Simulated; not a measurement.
Consider the following.

```
NaF
1.0
    0.00000     2.35059     2.39760
    2.35059     0.00000     2.39760
    2.35059     2.35059     0.00000
Na F
1 1
Cartesian
  0.00000   0.00000   0.00000
  2.35059   2.35059   2.39760
```

No spin polarisation.

The values are results of PBE (plane waves to 420 eV, PAW, no SOC), not measurements. Settings: 12×12×12 k-points, 0.05 eV Fermi–Dirac smearing.

Task: Predict the gap character.

Result: Direct at Γ.

Task: What band gap does the calculation give?

Result: 5.98 eV.

Task: Estimate the stress (xx, yy, zz, yz, xz, xy; compression positive).

Result: (-0.42, -0.42, -1.57, 0.00, 0.00, 0.00) GPa.

The cells carry an imposed strain or load. Whether these cells are dynamically stable was not tested. The cell was made from NaF in the rock salt structure (space group Fm-3m, No. 225) by this change: uniaxial strain ε_zz = +2.00 %.

The program is an electronic-structure code.
